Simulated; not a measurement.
# A computed series for YNbN3: pressure series

Take YNbN3 (space group R3c, No. 161; a = 5.586 Å, c = 14.045 Å (hexagonal axes); a hypothetical crystal, made by putting these elements on the sites of a known structure type; run as a ferromagnet, 1.79 μB per 10-atom cell) as the base.

Cell and atoms are relaxed at each pressure.

Method: PBEsol (PAW; 420 eV plane waves; spin-orbit coupling left out).

Notes on the quantities. enthalpy: H = E + PV relative to the base's energy.

```
change            largest site moment     density       enthalpy
----------------  -------------------  ----------  -------------
base                          0.25 μB  5.88 g/cm³              –
pressure −1 GPa               0.25 μB  5.84 g/cm³  -0.08 eV/atom
pressure 0.3 GPa              0.25 μB  5.89 g/cm³  +0.02 eV/atom
pressure 0.7 GPa              0.25 μB  5.90 g/cm³  +0.06 eV/atom
pressure 1.5 GPa              0.25 μB  5.93 g/cm³  +0.12 eV/atom
pressure 3 GPa                0.25 μB  5.98 g/cm³  +0.23 eV/atom
pressure 5 GPa                0.25 μB  6.05 g/cm³  +0.39 eV/atom
pressure 7.5 GPa              0.24 μB  6.12 g/cm³  +0.58 eV/atom
pressure 10 GPa               0.24 μB  6.20 g/cm³  +0.77 eV/atom
```

Other magnetic orders were not ruled out. Load acts through the strain it causes; cell and atoms are relaxed under it. No phonon test of stability was made. Competing high-pressure phases were not computed.
